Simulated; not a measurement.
## Input and output of a self-consistent single point for KMnF₃ (Pm-3m, 5 atoms in the cell) (unnamed code)

Computed with LDA (PW92), PAW files made with PBE (plane waves; the unnamed code).

The input file:

Unnamed-code input:
```yaml
crystal:
  lattice:
    - [4.182680, 0.000000, 0.000000]
    - [0.000000, 4.182680, 0.000000]
    - [0.000000, 0.000000, 4.182680]
  atoms:
    - { symbol: K, position: [0.500000, 0.500000, 0.500000] }
    - { symbol: Mn, position: [0.000000, 0.000000, 0.000000], spin: 4.0 }
    - { symbol: F, position: [0.500000, 0.000000, 0.000000] }
    - { symbol: F, position: [0.000000, 0.500000, 0.000000] }
    - { symbol: F, position: [0.000000, 0.000000, 0.500000] }
basis:
  ecutwfc: 420.0
kpoints:
  mp_grid: { grid: [4, 4, 4] }
hamiltonian:
  xc: lda
  pseudopotentials: { paw: { folder: ./paw }, kind: paw }
magnetization:
  spin_polarized: true
scf:
  occupations: { method: fermi_dirac, width: 0.02 }
output:
  forces: true
  eigenvalues: true
  stress: true
```

Log, with long lists cut:

```
WARN dft: RAYON_NUM_THREADS=1 ignored (pool sized by the plan → 1); use --threads N
Pseudopotentials: kind: paw
Pseudopotential: K, paw, valence charge 9
Pseudopotential: Mn, paw, valence charge 15
Pseudopotential: F, paw, valence charge 7
Crystal: 5 atoms, lattice volume = 73.175 Å³
Basis set: ecut = 420 eV, 1365 PW (Γ)
Bands: 30, of which v1, the nominal top of the filled ones, is band 23 counted from 1 (22 counted from 0)
Symmetry: 48 space group operations
Space group: Pm-3m (ITA 221), of the structure as read, at distance tolerance 4.2e-5 Å
Magnetic group: BNS 221.92 (UNI 1594), of the structure as read, at distance tolerance 4.2e-5 Å
k-points: 10 of 64
PAW frozen core: K, regenerated for the run's functional, and the local potential with it
PAW frozen core: Mn, regenerated for the run's functional, and the local potential with it
PAW frozen core: F, regenerated for the run's functional, and the local potential with it
Initial density: superposition of atomic densities (chi_scale 0.1, normalization cell, long waves kept (reshape's long-wave potential 0.00 eV rms))
Starting moments: Σ|m| = 4 μB on 1 of 5 sites
Initial wavefunctions: pseudopotential atomic-orbital guess
Eigensolver: davidson
Functional: x = slater, c = lda
SCF iter   1: F=—  HF=-7730.763525 eV  |F-HF|=—  |Δ(HF+E_count)|=         —  Δρ=1.62e-1 (↑1.47e-1 ↓1.62e-1)  dr2=6.16e1  dr2_m=1.86e-1  M=4.046 μB ∫|m|=4.046 μB  β_m=0.30  ethr=3.10e-3  ⟨swp⟩=6.2  Hψ=2527  notcnv=0
Mixer restart at iter 1: flushing history
all-band conjugate gradients solve this SCF's bands
preconditioner: auto → Kerker (q_TF=auto, 2.516 Å⁻¹)
spin=Collinear: Kerker preconditioning applied to the charge; magnetization (m = ρ↑ − ρ↓) channel mixes plain (no charge-response kernel on spin).
SCF iter   2: F=—  HF=-7724.444041 eV  |F-HF|=—  |Δ(HF+E_count)|=    6.32e0  Δρ=7.37e-2 (↑7.37e-2 ↓3.59e-2)  dr2=5.31e0  dr2_m=1.32e0  M=5.000 μB ∫|m|=5.000 μB  β_m=0.34  ethr=3.10e-3  ⟨swp⟩=3.5  Hψ=1514  notcnv=0  defer=29
preconditioner: auto → Resta (q_TF=auto, 2.516 Å⁻¹)
spin=Collinear: Resta preconditioning applied to the charge; magnetization (m = ρ↑ − ρ↓) channel mixes plain (no charge-response kernel on spin).
SCF iter   3: F=—  HF=-7723.160332 eV  |F-HF|=—  |Δ(HF+E_count)|=    1.28e0  Δρ=3.99e-2 (↑3.99e-2 ↓2.16e-2)  dr2=1.41e0  dr2_m=4.57e-1  M=5.000 μB ∫|m|=5.001 μB  β_m=0.55  ethr=3.10e-3  ⟨swp⟩=2.9  Hψ=1200  notcnv=0  defer=50
SCF iter   4: F=—  HF=-7722.515506 eV  |F-HF|=—  |Δ(HF+E_count)|=   6.45e-1  Δρ=8.79e-3 (↑6.42e-3 ↓8.79e-3)  dr2=8.78e-2  dr2_m=5.98e-3  M=5.000 μB ∫|m|=5.005 μB  β_m=0.67  ethr=3.10e-3  ⟨swp⟩=2.9  Hψ=1170  notcnv=0  defer=52
SCF iter   5: F=—  HF=-7722.548454 eV  |F-HF|=—  |Δ(HF+E_count)|=   3.29e-2  Δρ=4.99e-3 (↑2.48e-3 ↓4.99e-3)  dr2=2.60e-2  dr2_m=2.58e-3  M=5.000 μB ∫|m|=5.004 μB  β_m=0.82  ethr=1.95e-4  ⟨swp⟩=2.8  Hψ=1082  notcnv=0  defer=43
SCF iter   6: F=—  HF=-7722.551771 eV  |F-HF|=—  |Δ(HF+E_count)|=   3.32e-3  Δρ=1.69e-3 (↑1.47e-3 ↓1.69e-3)  dr2=6.37e-3  dr2_m=7.54e-5  M=5.000 μB ∫|m|=5.003 μB  β_m=0.74  ethr=5.77e-5  ⟨swp⟩=2.9  Hψ=1090  notcnv=0  defer=43
SCF iter   7: F=—  HF=-7722.549374 eV  |F-HF|=—  |Δ(HF+E_count)|=   2.40e-3  Δρ=9.60e-4 (↑7.74e-4 ↓9.60e-4)  dr2=6.98e-4  dr2_m=4.10e-4  M=5.000 μB ∫|m|=5.002 μB  β_m=0.87  ethr=1.41e-5  ⟨swp⟩=2.1  Hψ=1159  notcnv=0  defer=43
SCF iter   8: F=—  HF=-7722.549169 eV  |F-HF|=—  |Δ(HF+E_count)|=   2.05e-4  Δρ=2.14e-4 (↑1.15e-4 ↓2.14e-4)  dr2=4.71e-5  dr2_m=1.16e-5  M=5.000 μB ∫|m|=5.002 μB  β_m=0.93  ethr=1.55e-6  ⟨swp⟩=2.0  Hψ=887  notcnv=0  defer=43
SCF iter   9: F=—  HF=-7722.549156 eV  |F-HF|=—  |Δ(HF+E_count)|=   1.25e-5  Δρ=7.73e-5 (↑4.75e-5 ↓7.73e-5)  dr2=4.52e-6  dr2_m=2.05e-6  M=5.000 μB ∫|m|=5.002 μB  β_m=0.96  ethr=1.05e-7  ⟨swp⟩=2.1  Hψ=777  notcnv=0  defer=43
SCF iter  10: F=—  HF=-7722.549155 eV  |F-HF|=—  |Δ(HF+E_count)|=   9.50e-7  Δρ=7.26e-6 (↑7.26e-6 ↓5.28e-6)  dr2=9.36e-8  dr2_m=4.64e-9  M=5.000 μB ∫|m|=5.002 μB  β_m=0.98  ethr=1.00e-8  ⟨swp⟩=2.3  Hψ=854  notcnv=0  defer=43
SCF iter  11: F=-7722.549155 eV  HF=-7722.549155 eV  |F-HF|=1.14e-9  |Δ(HF+E_count)|=   1.96e-8  Δρ=9.62e-7 (↑9.62e-7 ↓7.39e-7)  dr2=1.05e-9  dr2_m=2.23e-10  M=5.000 μB ∫|m|=5.002 μB  ethr=2.08e-10  ⟨swp⟩=7.8  Hψ=2576  notcnv=0
SCF 1 converged in 11 iterations: F = -7722.549155 eV  dr2 = 1.05e-9
the search or the solves at the SCF's close seem to have found levels that the self-consistency loop had missed (the run counts 1) …
SCF converged after 11 iterations
Magnetization: 5.0000 μB (25.0000 up, 20.0000 down)
Absolute magnetization: 5.0024 μB (∫|ρ↑−ρ↓|, with the PAW one-centre terms)
Spin contamination: 0.0026 ħ² per cell (⟨S²⟩ above its minimum at these occupations)
Per-site moments (μB) at R_I (Å): [(0.0004965072023499929, 1.2200105740075065), (4.127310554802036, 0.8626777500000001), (0.0854863721972268, 0.8626777500000001), (0.08548637219722746, 0.8626777500000001), (0.08548637219722746, 0.8626777500000001)]
Free energy (F): -7722.549155 eV
Harris-Foulkes:  -7722.549155 eV  (|F-HF|=1.14e-9)
Internal energy: -7722.549155 eV  (E = F + TS)
E sigma→0 (E₀):  -7722.549155 eV
Fermi energy:    7.677881 eV
--- Per-component energies (eV) ---
  E_band       = -530.714216
  E_kinetic    = 1154.550878
  E_local      = -5190.366988  (includes V_loc(G=0)·N_el)
  E_nonlocal   = 759.839179
  E_hartree    = 1974.132018
  E_xc         = -463.690112
  E_vxc        = -590.985558  (∫ρ·V_xc dr)
  E_paw        = -2594.993894  (= ΣΔE_a)
  E_vpaw       = -612.017816  (= ΣTr[D̂ρ^β])
  E_aug_tail   = 0.002128  (compensation charges beyond the density's cutoff)
  E_ewald      = -3363.003572
  E_core_change = 0.981209  (= ΣΔE_core)
  E_smearing   = -0.000000  (= −TS)
  E_closure    = -0.000000  (closes the sum)
  Σ components = -7722.549155   (vs F -7722.549155, Δ=0.00e0)
--- Forces (eV/Å), atoms counted from 1 ---
  atom   1  K      0.00000000    -0.00000000    -0.00000000
   [... zero for the other atoms too ...]
  max |Σ_I F_I| component: 7.53e-29 eV/Å
--- Stress (GPa, compression-positive) ---
       -4.319700       0.000000       0.000000
       -0.000000      -4.319700       0.000000
        0.000000       0.000000      -4.319700
  P = ⅓ Tr σ = -4.3197 GPa (-43.197 kbar)
  The stress holds the Pulay correction. Without it, at fixed plane waves, as pw.x and ABINIT print it: P = -4.7981 GPa
--- Band table (eV; the first three rows and the last of 20) ---
  k-point 0 ↑: bands = ["-73.6232", "-42.7589", "-42.7589", "-42.7589", "-23.2067", "-17.2902", "-16.8316", "-16.8316", "-6.8873", "-6.8873", "-6.8873", "-0.0323", "-0.0323", "-0.0323", "1.6137", "1.6137", "1.6137", "1.7756", "1.7756", "1.7756", [...]
  k-point 1 ↑: bands = ["-73.6232", "-42.7603", "-42.7588", "-42.7588", "-23.1997", "-17.2325", "-16.8569", "-16.8290", "-6.8933", "-6.8717", "-6.8717", "-0.3995", "0.0239", "0.0239", "1.2398", "1.3649", "1.3649", "1.5176", "1.6903", "1.6903", [...]
  k-point 2 ↑: bands = ["-73.6232", "-42.7617", "-42.7588", "-42.7588", "-23.1927", "-17.1679", "-16.8885", "-16.8262", "-6.8990", "-6.8558", "-6.8558", "-0.7677", "0.1028", "0.1028", "0.8893", "1.0938", "1.0938", "1.4260", "1.6446", "1.6446", [...]
  k-point 9 ↓: bands = ["-68.8045", "-38.0819", "-38.0819", "-38.0819", "-23.1741", "-16.7045", "-16.7045", "-16.7045", "-7.0089", "-7.0089", "-7.0089", "-1.0776", "0.4533", "0.4533", "0.6296", "0.6296", "0.6296", "2.2793", "2.2793", "2.2793", [...]
```

The run converged in 11 iterations.

The starting cell comes from a database of computed structures (which also holds hypothetical and non-ambient phases and stackings), without a prior relaxation at this level. With one magnetic atom in the cell only a parallel order is possible. With a pressure of about -4 GPa the cell is away from its equilibrium volume at this level. The unnamed code's pressure includes its estimate of the finite-basis (Pulay) stress.
